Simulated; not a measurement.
MgSe under load (space group I4/mmm), the program with PBEsol with spin-orbit coupling, rigid bands. Condition of this run: biaxial stress xx = yy = 2 GPa (compression positive) (the target of the relaxation). Band gap 1.60 eV, N_c = 8.89e18 cm⁻³ and N_v = 1.81e19 cm⁻³ at 300 K, conductivity masses along y (a = (0.00, 2.69, 2.74) Å; b = (2.69, 0.00, 2.74) Å; c = (2.69, 2.69, 0.00) Å) of 0.328 mₑ (electrons) and 0.967 mₑ (holes). Take k_BT = 0.02585 eV.

Question: A film of it is 2 nm thick, with its normal along the direction named. Estimate the confinement energies in an infinite well.

Answer: ħ²π²/(2m t²) = 0.376 eV·nm²/(m/mₑ × t²) gives 287 meV for electrons and 97.2 meV for holes, so the gap would widen to about 1.98 eV. Finite barriers and nonparabolic bands lower this, and with several valleys or bands the heaviest mass along the normal sets the lowest level, not this average.

Question: What built-in voltage has an abrupt junction with N_A = 1e17 and N_D = 1e18 cm⁻³, all dopants ionised?

Answer: V_bi = E_g/e − (k_BT/e) ln(N_c N_v/(N_A N_D)) = 1.60 − 0.02585 × 7.38 = 1.41 V, for the computed gap.

Question: What thermal injection velocity √(2k_BT/πm) limits a ballistic channel along the direction named?

Answer: 9.39e6 cm/s for electrons and 5.47e6 cm/s for holes, a ratio of √(m_h/m_e) = 1.72, for dilute carriers.

Rigid bands with the computed gap; masses take one relaxation time for all states.
